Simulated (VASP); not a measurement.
**MgO: energy against the displacement of an atom**

MgO (rock salt, Fm-3m, 9.327 Å³/atom and stress up to 0.24 GPa in the undisplaced cell, cube axes along x, y and z) under a displacement u of the O atom at (2.105, 2.105, 2.105) Å, one of 2 in the cell, and of all its periodic images, along (1, 1, 1). PBEsol in VASP (plane waves, PAW), 600 eV, 12×12×12 Γ-centred mesh, Gaussian smearing 0.05 eV; the cell and the other atoms are held.

Here q stands for square of the displacement and y for E less E0.

| square of the displacement (Å²) | E less E0 (meV/cell) |
|---|---|
| 0.0000 | 0.0 |
| 0.0004 | 1.1 |
| 0.0016 | 4.4 |
| 0.0049 | 13.4 |
| 0.0324 | ? |

Fit y of the 4 rows that show it with a straight line. Means: q 0.0017250, y 4.72. About the means, the sum of products is 0.040538 and the sum of squares of q is 1.4827e-5; the slope is their ratio. Least squares gives y = 0.01 + 2734·q. Residuals (row less fit): -0.01, 0.00, 0.02, -0.01; standard error 0.01 (degrees of freedom: 2). By inversion symmetry the energy is the same for u and −u. Twice the slope is the force constant of this zone-centre displacement, 5.468 ± 0.007 eV/Å².

### Question
What does the fit predict for y at q = 0.0324, and how far is the calculated value from it?

### Answer
y = 0.01 + 2734 × 0.0324 = 88.59 meV/cell. The calculation gives 87.9 meV/cell, 0.69 meV/cell below the prediction (0.8 % of the range of y in the table). The row lies outside the fitted rows, so this is an extrapolation. The scatter of the fitted rows lies at the last printed digit.

A polynomial of degree 2 through the 6 other runs of the series gives 87.9 there, so most of the miss is curvature that the fit leaves out. Rows are the converged runs of the series near zero and its far end, less any whose ions stayed unrelaxed beside relaxed ones; series whose fitted rows scatter by over a few per cent of the range, as at a crossing or softening among them, aren't shown in this form. Most that stay on the fit to the last digits aren't either.
